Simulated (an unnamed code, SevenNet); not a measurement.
**Antifluorite K2O: properties by level of theory**

Reference values: lattice constant a 6.440 Å (measured, temperature not stated, not corrected to a static lattice; as tabulated in Syrotyuk et al. (2015), arXiv:1510.06546).

```
level (code)              lattice constant a (Å)  bulk modulus (GPa)
------------------------  ----------------------  ------------------
SevenNet-l3i5 (SevenNet)                       …                   …
PBE (unnamed code)                                   …                27.0
PBEsol (unnamed code)                            6.335                30.9
HSE06 (unnamed code)                                 …                31.1
```

Problem. Fill in the missing entries.

Solution. 
- SevenNet-l3i5 (SevenNet), lattice constant a (Å): 6.483
- SevenNet-l3i5 (SevenNet), bulk modulus (GPa): 24.8
- PBE (unnamed code), lattice constant a (Å): 6.478
- HSE06 (unnamed code), lattice constant a (Å): 6.396

Machine-learned potentials (SevenNet-l3i5) are trained on DFT data, which may include these solids.

The unnamed code's density-functional and Hartree–Fock values are scalar-relativistic unless marked +SOC, with PAW data made under PBE.

Static lattice: no zero-point or thermal effects.
